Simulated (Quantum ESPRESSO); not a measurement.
Output of a Quantum ESPRESSO run (abridged):

```
     G-vector sticks info
     --------------------
     sticks:   dense  smooth     PW     G-vecs:    dense   smooth      PW
     Sum        2977    2391    679                96565    69201   10337

     bravais-lattice index     =            7
     lattice parameter (alat)  =      11.5171  a.u.
     unit-cell volume          =    2024.2216 (a.u.)^3
     number of atoms/cell      =           10
     number of atomic types    =            2
     number of electrons       =        76.00
     number of Kohn-Sham states=           42
     kinetic-energy cutoff     =      40.0000  Ry
     charge density cutoff     =     200.0000  Ry
     scf convergence threshold =      1.0E-11
     mixing beta               =       0.7000
     number of iterations used =            8  plain     mixing
     Exchange-correlation= SLA  PW   PSX  PSC
                           (   1   4  10   8   0   0   0)

     crystal axes: (cart. coord. in units of alat)
               a(1) = (   0.500000  -0.500000   1.325030 )
               a(2) = (   0.500000   0.500000   1.325030 )
               a(3) = (  -0.500000  -0.500000   1.325030 )

     reciprocal axes: (cart. coord. in units 2 pi/alat)
               b(1) = (  1.000000 -1.000000  0.000000 )
               b(2) = (  0.000000  1.000000  0.377350 )
               b(3) = ( -1.000000  0.000000  0.377350 )

     ./ba_pbesol_v1.uspp.F.UPF
     Pseudo is Ultrasoft + core correction, Zval = 10.0
     Using radial grid of  907 points,  7 beta functions with:
     Q(r) pseudized with  6 coefficients,  rinner =    1.700   1.700   1.700
                                                       1.700   1.700   1.700
                                                       1.700

     ./s_pbesol_v1.4.uspp.F.UPF
     Pseudo is Ultrasoft + core correction, Zval =  6.0
     Using radial grid of  907 points,  6 beta functions with:
   [... lines left out ...]
         6        S      tau(   6) = ( -0.3269800  0.1420400  0.4690200  )
         7        S      tau(   7) = ( -0.1730200  0.0650600  0.8920400  )
         8        S      tau(   8) = ( -0.6730200  0.1420400  0.8150600  )
         9        S      tau(   9) = ( -0.5000000  0.7491500  0.2491500  )
        10        S      tau(  10) = (  0.0000000  0.4991500  0.4991500  )

     number of k points=     6
                       cart. coord. in units 2pi/alat
        k(    1) = (   0.0000000   0.0000000   0.0000000), wk =   0.0740741
        k(    2) = (  -0.3333333   0.0000000   0.1257833), wk =   0.5925926
        k(    3) = (  -0.3333333   0.3333333   0.2515666), wk =   0.5925926
        k(    4) = (   0.3333333   0.3333333  -0.0000000), wk =   0.2962963
        k(    5) = (   0.0000000   0.0000000   0.2515666), wk =   0.1481481
        k(    6) = (   0.6666667   0.0000000  -0.0000000), wk =   0.2962963

     Dense  grid:    96565 G-vectors     FFT dimensions: (  80,  80,  80)

     Smooth grid:    69201 G-vectors     FFT dimensions: (  72,  72,  72)

     Initial potential from superposition of free atoms

     starting charge      75.9445, renormalised to      76.0000

     negative rho (up, down):  3.859E-01 0.000E+00
     Self-consistent Calculation

     iteration #  1     ecut=    40.00 Ry     beta= 0.70
     Davidson diagonalization with overlap

---- Real-time Memory Report at c_bands before calling an iterative solver
           622 MiB given to the printing process from OS
           140 MiB allocation reported by mallinfo(arena+hblkhd)
------------------
     ethr =  1.00E-02,  avg # of iterations =  2.2

     Threshold (ethr) on eigenvalues was too large:
     Diagonalizing with lowered threshold

     Davidson diagonalization with overlap

---- Real-time Memory Report at c_bands before calling an iterative solver
           692 MiB given to the printing process from OS
           156 MiB allocation reported by mallinfo(arena+hblkhd)
------------------
     ethr =  6.08E-04,  avg # of iterations =  2.0

     negative rho (up, down):  3.652E-01 0.000E+00

     total energy              =    -425.82723046 Ry
     estimated scf accuracy    <       0.44629153 Ry

     iteration #  2     ecut=    40.00 Ry     beta= 0.70
     Davidson diagonalization with overlap

   [... lines left out ...]
     estimated scf accuracy    <       0.00420794 Ry

   [... 8 blocks of this kind left out ...]

     iteration # 12     ecut=    40.00 Ry     beta= 0.70
     Davidson diagonalization with overlap

---- Real-time Memory Report at c_bands before calling an iterative solver
           734 MiB given to the printing process from OS
           186 MiB allocation reported by mallinfo(arena+hblkhd)
------------------
     ethr =  1.18E-12,  avg # of iterations =  2.2

     negative rho (up, down):  3.539E-01 0.000E+00

     total energy              =    -425.98490957 Ry
     estimated scf accuracy    <          2.7E-11 Ry

     iteration # 13     ecut=    40.00 Ry     beta= 0.70
     Davidson diagonalization with overlap

---- Real-time Memory Report at c_bands before calling an iterative solver
           734 MiB given to the printing process from OS
           186 MiB allocation reported by mallinfo(arena+hblkhd)
------------------
     ethr =  1.00E-13,  avg # of iterations =  4.2

     negative rho (up, down):  3.539E-01 0.000E+00
     End of self-consistent calculation

          k = 0.0000 0.0000 0.0000 (  8667 PWs)   bands (ev):

   -20.6159 -20.6053 -20.1104 -20.1034  -7.8576  -7.6999  -6.0782  -5.9889
    -5.9889  -5.8952  -5.8952  -5.8187  -5.4347  -5.4347  -5.3555  -5.3443
    -5.3164  -5.3164  -4.1961  -3.8004  -3.5083  -3.5083   1.8115   1.9832
     3.0441   3.3183   3.3286   3.3286   5.1092   5.1406   5.1944   5.4822
     5.4822   5.5952   5.5952   5.7564   5.9647   5.9647   9.3120   9.3845
     9.3846   9.5595

     occupation numbers
     1.0000   1.0000   1.0000   1.0000   1.0000   1.0000   1.0000   1.0000
     1.0000   1.0000   1.0000   1.0000   1.0000   1.0000   1.0000   1.0000
     1.0000   1.0000   1.0000   1.0000   1.0000   1.0000   1.0000   1.0000
     1.0000   1.0000   1.0000   1.0000   1.0000   1.0000   1.0000   1.0000
     1.0000   1.0000   1.0000   1.0000   1.0000   1.0000   0.0000   0.0000
     0.0000   0.0000

          k =-0.3333 0.0000 0.1258 (  8665 PWs)   bands (ev):

   -20.6124 -20.6062 -20.1105 -20.1044  -7.8785  -7.7459  -6.3170  -6.0793
    -5.9528  -5.8910  -5.8853  -5.8210  -5.5193  -5.4488  -5.3960  -5.3280
    -5.2989  -5.0994  -3.8034  -3.7139  -3.5607  -3.4577   1.9321   2.3115
     2.9518   3.2543   3.3474   3.3554   4.7941   4.8079   5.0368   5.2275
     5.3408   5.5576   5.6221   5.7055   5.9339   6.1991   8.2130   9.5071
     9.5820   9.7462

     occupation numbers
     1.0000   1.0000   1.0000   1.0000   1.0000   1.0000   1.0000   1.0000
     1.0000   1.0000   1.0000   1.0000   1.0000   1.0000   1.0000   1.0000
     1.0000   1.0000   1.0000   1.0000   1.0000   1.0000   1.0000   1.0000
     1.0000   1.0000   1.0000   1.0000   1.0000   1.0000   1.0000   1.0000
     1.0000   1.0000   1.0000   1.0000   1.0000   1.0000   0.0000   0.0000
     0.0000   0.0000

   [... 4 blocks of this kind left out ...]

     highest occupied, lowest unoccupied level (ev):     6.2552    8.1843

!    total energy              =    -425.98490957 Ry
     estimated scf accuracy    <          2.3E-12 Ry

     The total energy is the sum of the following terms:
     one-electron contribution =     -22.30317136 Ry
   [... lines left out ...]
     ewald contribution        =    -286.13257998 Ry

     convergence has been achieved in  13 iterations

     negative rho (up, down):  3.539E-01 0.000E+00

     Forces acting on atoms (cartesian axes, Ry/au):

     atom    1 type  1   force =     0.00000000    0.00000000    0.00098112
     atom    2 type  1   force =    -0.00000000    0.00000000    0.00098112
     atom    3 type  1   force =     0.00000000    0.00000000   -0.00177879
     atom    4 type  1   force =    -0.00000000    0.00000000   -0.00177879
     atom    5 type  2   force =     0.00000000    0.00194426    0.00057389
     atom    6 type  2   force =    -0.00194426    0.00000000    0.00057389
     atom    7 type  2   force =    -0.00000000   -0.00194426    0.00057389
     atom    8 type  2   force =     0.00194426    0.00000000    0.00057389
     atom    9 type  2   force =     0.00000000    0.00000000   -0.00035011
     atom   10 type  2   force =    -0.00000000    0.00000000   -0.00035011

     Total force =     0.004994     Total SCF correction =     0.000002

     negative rho (up, down):  3.539E-01 0.000E+00
          total   stress  (Ry/bohr**3)                   (kbar)     P=      -25.13
  -0.00016783   0.00000000   0.00000000          -24.69        0.00        0.00
   0.00000000  -0.00016783   0.00000000            0.00      -24.69        0.00
   0.00000000   0.00000000  -0.00017681            0.00        0.00      -26.01

   JOB DONE.
```

Q: What input produced this log?

A: Other spellings and defaults could give the same log, and not every line can be read from it. The input that was run (DFT, PBEsol, plane waves, GBRV 1.5 ultrasoft (PBESOL) pseudopotentials):

```fortran
&CONTROL
  calculation = 'scf'
  prefix = 'run'
  outdir = './work'
  pseudo_dir = './'
  verbosity = 'high'
  tprnfor = .true.
  tstress = .true.
/
&SYSTEM
  ibrav = 7
  celldm(1) = 11.51712484
  celldm(3) = 2.6500607095
  nat = 10
  ntyp = 2
  ecutwfc = 40
  ecutrho = 200
  occupations = 'fixed'
  nbnd = 42
/
&ELECTRONS
  conv_thr = 1.0e-11
/
ATOMIC_SPECIES
Ba   137.3270  ba_pbesol_v1.uspp.F.UPF
S     32.0600  s_pbesol_v1.4.uspp.F.UPF
ATOMIC_POSITIONS {crystal}
Ba    0.00000000    0.70442000    0.70442000
Ba   -0.50000000    0.95442000    0.45442000
Ba    0.00000000    0.29954000    0.29954000
Ba   -0.50000000    0.54954000    0.04954000
S    -0.82698000    0.71902000    0.89204000
S    -0.32698000    0.14204000    0.46902000
S    -0.17302000    0.06506000    0.89204000
S    -0.67302000    0.14204000    0.81506000
S    -0.50000000    0.74915000    0.24915000
S     0.00000000    0.49915000    0.49915000
K_POINTS {automatic}
3 3 3  0 0 0
```

The starting cell comes from a database of computed structures (which also holds hypothetical and non-ambient phases and stackings), without a prior relaxation at this level.
